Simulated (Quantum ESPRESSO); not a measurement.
Parameter sweep on H4SO5 (P2_1/c, 40 atoms in the cell)

```
CELL_PARAMETERS angstrom
      7.10248     0.00000     0.00000
      0.00000     6.98004     0.00000
     -2.27922     0.00000     7.85536
ATOMIC_POSITIONS crystal
  S  0.75032 0.15816 0.04183
  S  0.24968 0.65816 0.45817
  S  0.24968 0.84184 0.95817
  S  0.75032 0.34184 0.54183
  O  0.82689 0.06899 0.21041
  O  0.17311 0.56899 0.28959
  O  0.17311 0.93101 0.78959
  O  0.82689 0.43101 0.71041
  O  0.61382 0.31432 0.04153
  O  0.38618 0.81432 0.45847
  O  0.38618 0.68568 0.95847
  O  0.61382 0.18568 0.54153
  O  0.66823 0.01651 0.91126
  O  0.33177 0.51651 0.58874
  O  0.33177 0.98349 0.08874
  O  0.66823 0.48349 0.41126
  O  0.93770 0.24719 0.00759
  O  0.06230 0.74719 0.49241
  O  0.06230 0.75281 0.99241
  O  0.93770 0.25281 0.50759
  O  0.72575 0.69970 0.17478
  O  0.27425 0.19970 0.32522
  O  0.27425 0.30030 0.82522
  O  0.72575 0.80030 0.67478
  H  0.60830 0.70740 0.10530
  H  0.39170 0.20740 0.39470
  H  0.39170 0.29260 0.89470
  H  0.60830 0.79260 0.60530
  H  0.89750 0.31440 0.92200
  H  0.10250 0.81440 0.57800
  H  0.10250 0.68560 0.07800
  H  0.89750 0.18560 0.42200
  H  0.71240 0.62540 0.26630
  H  0.28760 0.12540 0.23370
  H  0.28760 0.37460 0.73370
  H  0.71240 0.87460 0.76630
  H  0.75620 0.81790 0.19270
  H  0.24380 0.31790 0.30730
  H  0.24380 0.18210 0.80730
  H  0.75620 0.68210 0.69270
```

Base run A: PBEsol, GBRV 1.5 ultrasoft (PBESOL) pseudopotentials (Quantum ESPRESSO), self-consistent single point.

Its settings: ecutwfc = 40 Ry; ecutrho = 200 Ry; occupations = smearing; smearing = marzari-vanderbilt; degauss = 0.0073499 Ry; potentials = {S: s_pbesol_v1.4.uspp.F.UPF, O: o_pbesol_v1.2.uspp.F.UPF, H: h_pbesol_v1.4.uspp.F.UPF}; K_POINTS = automatic 3 3 2 0 0 0; conv_thr = 1e-10 Ry; mixing_beta = 0.3.

The starting cell comes from a database of published, mostly measured structures (it also holds non-ambient and calculated ones), without a prior relaxation at this level. Its lattice was rescaled by a random factor within 2.5 % of one. The hydrogen positions are unrelaxed and the O–H bonds are too short, as is usual for X-ray structures. This gives the very large forces and most of the pressure of about 22 GPa, which is therefore no measure of how far the cell is from its equilibrium volume.

ΔF is the free energy per atom less that of run A. 

```csv
run,K_POINTS,ΔF (meV/atom),pressure (GPa),largest force (eV/Å),gap on the mesh (eV),k-points
A,automatic 3 3 2 0 0 0,0.00,22.26,15.902,5.741,8
B,automatic 2 2 2 0 0 0,0.01,22.26,15.902,5.741,8
C,automatic 2 2 2 1 1 1,0.00,22.26,15.902,6.474,2
D,automatic 3 3 2 1 1 1,0.00,22.26,15.902,6.198,6
E,automatic 3 3 3 0 0 0,0.00,22.26,15.902,5.741,10
F,automatic 3 3 3 1 1 1,0.00,22.26,15.902,6.086,10
G,automatic 4 4 3 1 1 1,0.00,22.26,15.902,5.979,12
H,automatic 3 3 2 0 0 1,0.00,22.26,15.902,6.019,6
```

Run E against A: The free energy hardly moves (within 1 meV/atom), the pressure stays at 22.26 GPa, the largest force stays at 15.902 eV/Å and the gap on the mesh stays at 5.741 eV.

Run C against A: The free energy is nearly the same (within 1 meV/atom), the pressure stays at 22.26 GPa, the largest force stays at 15.902 eV/Å and the gap on the mesh goes from 5.741 to 6.474 eV.
